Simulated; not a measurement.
# Response to strain in SnSe2

Consider SnSe$_{2}$ in the CdI2 type structure (space group P-3m1, No. 164; layered, stacked along the Cartesian z axis).

```yaml
crystal:
  lattice:
    - [3.84018, 0.00000, 0.00000]
    - [-1.92009, 3.32569, 0.00000]
    - [0.00000, 0.00000, 6.00656]
  atoms:
    - { symbol: Sn, position: [0.00000, 0.00000, 0.00000] }
    - { symbol: Se, position: [0.33333, 0.66667, 0.26530] }
    - { symbol: Se, position: [0.66667, 0.33333, 0.73470] }
```

Cartesian axes are those of the cell as printed.

Strains are applied to the cell and any free atomic positions relax.

Computed with PBE-D3(BJ) (plane waves to 420 eV, PAW, scalar-relativistic without spin-orbit coupling).

Candidates:
(a) uniaxial strain ε_xx = −2.00 %
(b) uniaxial strain ε_xx = +1.00 %
(c) uniaxial strain ε_xx = +3.00 %
(d) uniaxial strain ε_xx = +0.50 %
(e) uniaxial strain ε_xx = −0.50 %

Before the change:

The smallest direct gap is 0.82 eV.

Question: Order them by smallest direct gap, lowest first.

Answer: (c) uniaxial strain ε_xx = +3.00 % (0.57 eV), (b) uniaxial strain ε_xx = +1.00 % (0.73 eV), (d) uniaxial strain ε_xx = +0.50 % (0.78 eV), (e) uniaxial strain ε_xx = −0.50 % (0.86 eV), (a) uniaxial strain ε_xx = −2.00 % (0.99 eV)

Whether these cells are dynamically stable was not tested.

The program is a quantum-chemistry and plane-wave code.
